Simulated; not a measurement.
## ZrO₂ (Pca2₁, No. 29)

The numbers are results of PBE (PAW), not measurements.

Run with plane-wave cutoff 520 eV, 6×8×8 k mesh (along the axes of the cell as run), Fermi–Dirac smearing 0.01 eV, scalar-relativistic PAW data made under PBE.

Cell: measured lattice: a = 5.260 Å, b = 5.068 Å, c = 5.077 Å, α = β = γ = 90.00°.

| Quantity | Value |
|---|---|
| band gap | 3.88 eV |
| smallest direct gap on the k points sampled | 4.01 eV |
| direct gap at Γ | 4.40 eV |

Note: cell and atoms aren't relaxed at this level (largest force component 0.19 eV/Å, pressure 6.1 GPa).

Spin–orbit coupling is not included.

The computed numbers hold no vibrational or temperature effects.

It cost roughly 3 core-minutes of CPU time.
